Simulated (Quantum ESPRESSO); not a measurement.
Input and output of a relaxation of the atoms for Li2O (P1, 3 atoms in the cell) (Quantum ESPRESSO).

Method of the run: LDA (PZ), GBRV 1.5 ultrasoft (LDA) pseudopotentials (plane waves; Quantum ESPRESSO).

This input was run:

```fortran
&CONTROL
    calculation = 'relax'
    prefix = 'Li2O'
    outdir = './work'
    pseudo_dir = './'
/
&SYSTEM
    ibrav = 0
    nat = 3
    ntyp = 2
    ecutwfc = 40
    ecutrho = 200
    occupations = 'smearing'
    smearing = 'gauss'
    degauss = 0.00147
/
&ELECTRONS
    conv_thr = 1.0d-10
/
&IONS
    ion_dynamics = 'fire'
/
ATOMIC_SPECIES
Li     6.9400  li_lda_v1.4.uspp.F.UPF
O     15.9990  o_lda_v1.2.uspp.F.UPF
ATOMIC_POSITIONS {crystal}
Li    0.72964600    0.76088700    0.74302100
Li    0.25697300    0.24594800    0.23903000
O     0.01338100   -0.00683500    0.01794900
K_POINTS {automatic}
6 6 6  0 0 0
CELL_PARAMETERS {angstrom}
   0.00000000     2.27263900     2.27263900
   2.27263900     0.00000000     2.27263900
   2.27263900     2.27263900     0.00000000
```

Log, with long lists cut:

```
     Self-consistent Calculation

     iteration #  1     ecut=    40.00 Ry     beta= 0.70

     Threshold (ethr) on eigenvalues was too large:
     Diagonalizing with lowered threshold

     total energy              =     -61.15746605 Ry
     estimated scf accuracy    <       0.09480579 Ry

     iteration #  2     ecut=    40.00 Ry     beta= 0.70

     total energy              =     -61.15938331 Ry
     estimated scf accuracy    <       0.00498714 Ry

     iteration #  3     ecut=    40.00 Ry     beta= 0.70

     total energy              =     -61.16075806 Ry
     estimated scf accuracy    <       0.00142125 Ry

   [... 3 blocks of this kind left out ...]

     iteration #  7     ecut=    40.00 Ry     beta= 0.70

     total energy              =     -61.16104116 Ry
     estimated scf accuracy    <       0.00000002 Ry

     iteration #  8     ecut=    40.00 Ry     beta= 0.70
     End of self-consistent calculation

     Number of k-points >= 100: set verbosity='high' to print the bands.

     the Fermi energy is     3.7362 ev

!    total energy              =     -61.16104116 Ry
     estimated scf accuracy    <          7.1E-11 Ry
     smearing contrib. (-TS)   =      -0.00000000 Ry
     internal energy E=F+TS    =     -61.16104116 Ry

     convergence has been achieved in   8 iterations

     Forces acting on atoms (cartesian axes, Ry/au):

     atom    1 type  1   force =    -0.00412540    0.01919487    0.00598402
     atom    2 type  1   force =     0.01095269    0.00427032    0.00044112
     atom    3 type  2   force =    -0.00682729   -0.02346519   -0.00642513

     Total force =     0.034615     Total SCF correction =     0.000002

     Minimization using the FIRE algorithm

   [... lines left out ...]
     the Fermi energy is     3.8034 ev
!    total energy              =     -61.16453329 Ry
     Total force =     0.001129     Total SCF correction =     0.000002
     Final energy =     -61.1645332931 Ry
     new unit-cell volume =    158.42290 a.u.^3 (    23.47585 Ang^3 )
   [... lines left out ...]

CELL_PARAMETERS (angstrom)
   0.000000000   2.272639000   2.272639000
   2.272639000   0.000000000   2.272639000
   2.272639000   2.272639000   0.000000000

ATOMIC_POSITIONS (crystal)
Li               0.7504192383        0.7494980195        0.7501207021
Li               0.2503221650        0.2502510565        0.2501483159
O               -0.0007414033        0.0002509240       -0.0002690181
End final coordinates

   JOB DONE.
```

The run converged. 

Summary of the result:
```
Quantity                                                 Value
------------------------------------------------  ------------
Free energy E − TS                                -832.1859 eV
Top of the valence band (on the code's own zero)       2.75 eV
Gap on the k-point mesh                                4.90 eV
Largest force (vector length)                       0.021 eV/Å
```

The starting cell comes from a database of computed structures (which also holds hypothetical and non-ambient phases and stackings), without a prior relaxation at this level. Its lattice was rescaled by a random factor within 2.5 % of one. For this run, on top of that: atoms moved at random.

Cost on one core of a shared machine: roughly 50 s.
